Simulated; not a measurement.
A structure of C/BN (001) superlattice on C, mixed-anion interfaces in a 1x2 pattern off equilibrium:

```
CELL_PARAMETERS angstrom
      2.52547     0.00000     0.00000
      0.00000     5.05093     0.00000
      0.00000     0.00000    21.73543
ATOMIC_POSITIONS crystal
  N  0.50000 0.00000 0.00000
  C  0.50000 0.50000 0.00000
  C  0.50000 0.25000 0.04108
  C  0.50000 0.75000 0.04108
  C  0.00000 0.25000 0.08216
  C  0.00000 0.75000 0.08216
  C  0.00000 0.00000 0.12324
  C  0.00000 0.50000 0.12324
  C  0.50000 0.00000 0.16432
  C  0.50000 0.50000 0.16432
  C  0.50000 0.25000 0.20540
  C  0.50000 0.75000 0.20540
  C  0.00000 0.25000 0.24648
  C  0.00000 0.75000 0.24648
  C  0.00000 0.00000 0.28756
  C  0.00000 0.50000 0.28756
  C  0.50000 0.00000 0.32864
  C  0.50000 0.50000 0.32864
  C  0.50000 0.25000 0.36972
  C  0.50000 0.75000 0.36972
  C  0.00000 0.25000 0.41080
  C  0.00000 0.75000 0.41080
  C  0.00000 0.00000 0.45188
  C  0.00000 0.50000 0.45188
  N  0.50000 0.00000 0.49296
  C  0.50000 0.50000 0.49296
  B  0.50000 0.25000 0.53521
  B  0.50000 0.75000 0.53521
  N  0.00000 0.25000 0.57746
  N  0.00000 0.75000 0.57746
  B  0.00000 0.00000 0.61972
  B  0.00000 0.50000 0.61972
  N  0.50000 0.00000 0.66197
  N  0.50000 0.50000 0.66197
  B  0.50000 0.25000 0.70423
  B  0.50000 0.75000 0.70423
  N  0.00000 0.25000 0.74648
  N  0.00000 0.75000 0.74648
  B  0.00000 0.00000 0.78873
  B  0.00000 0.50000 0.78873
  N  0.50000 0.00000 0.83099
  N  0.50000 0.50000 0.83099
  B  0.50000 0.25000 0.87324
  B  0.50000 0.75000 0.87324
  N  0.00000 0.25000 0.91549
  N  0.00000 0.75000 0.91549
  B  0.00000 0.00000 0.95775
  B  0.00000 0.50000 0.95775
```

Calculation: PBE (plane waves to 420 eV, PAW). Spin–orbit coupling is left out. Its k-point mesh 9×5×1, Fermi–Dirac width 0.01 eV.

Question: What forces act on the atoms (eV/Å, in the order given), and what is the pressure?

Answer: 
```
atom     Fx      Fy      Fz
----  -----  ------  ------
N1    0.000   0.000   1.069
C2    0.000   0.000   0.343
C3    0.000   0.790   0.090
C4    0.000  -0.790   0.090
C5    0.000  -0.883  -0.140
C6    0.000   0.883  -0.140
C7    0.000   0.000   0.256
C8    0.000   0.000  -0.271
C9    0.000   0.000   0.042
C10   0.000   0.000  -0.022
C11   0.000  -0.023  -0.001
C12   0.000   0.023  -0.001
C13   0.000   0.011   0.000
C14   0.000  -0.011   0.000
C15   0.000   0.000  -0.027
C16   0.000   0.000   0.027
C17   0.000   0.000  -0.159
C18   0.000   0.000   0.146
C19   0.000  -0.469   0.007
C20   0.000   0.469   0.007
C21   0.000   0.349   0.172
C22   0.000  -0.349   0.172
C23   0.000   0.000  -0.629
C24   0.000   0.000   0.373
N25   0.000   0.000  -0.225
C26   0.000   0.000  -1.306
B27   0.000   0.946   0.916
B28   0.000  -0.946   0.916
N29   0.000  -0.928   0.061
N30   0.000   0.928   0.061
B31   0.000   0.000   0.130
B32   0.000   0.000  -0.163
N33   0.000   0.000   0.089
N34   0.000   0.000  -0.101
B35   0.000  -0.057   0.004
B36   0.000   0.057   0.004
N37   0.000   0.031  -0.002
N38   0.000  -0.031  -0.002
B39   0.000   0.000   0.019
B40   0.000   0.000  -0.018
N41   0.000   0.000  -0.107
N42   0.000   0.000   0.109
B43   0.000  -0.162   0.029
B44   0.000   0.162   0.029
N45   0.000  -0.570  -0.046
N46   0.000   0.570  -0.046
B47   0.000   0.000  -1.559
B48   0.000   0.000  -0.196
```

Pressure: 4.55 GPa.
